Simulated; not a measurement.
**BaZrO3: response to strain**

The reference is BaZrO3 in the cubic perovskite structure (space group Pm-3m, No. 221; a = 4.181 Å).

Strains are applied to the cell and any free atomic positions relax.

All numbers come from PBEsol, no spin-orbit coupling.

Notes on the quantities. band gap: an upper bound: an edge found on the path is not a true extremum; the base alone; energy relative to the base: free energy F.

| case | shortest interatomic distance | band gap | pressure | energy relative to the base |
|---|---|---|---|---|
| base | 2.090 Å | 3.17 eV | -0.01 GPa | 0 meV/atom |
| isotropic strain +0.60 % | 2.103 Å | 3.14 eV | -2.81 GPa | +2.3 meV/atom |
| isotropic strain +1.20 % | 2.115 Å | 3.09 eV | -5.39 GPa | … |
| isotropic strain +1.80 % | 2.128 Å | 3.05 eV | -7.75 GPa | +20 meV/atom |
| isotropic strain +2.40 % | 2.140 Å | 3.01 eV | … | +35 meV/atom |
| isotropic strain +3.00 % | 2.153 Å | 2.97 eV | … | +54 meV/atom |

### Question
Fill in the withheld entries from the trend.

### Answer

- isotropic strain +1.20 %, energy relative to the base: +9.2 meV/atom
- isotropic strain +2.40 %, pressure: -9.91 GPa
- isotropic strain +3.00 %, pressure: -11.87 GPa

Semilocal Kohn–Sham gaps tend to fall short of experiment. No phonon test of stability was made.
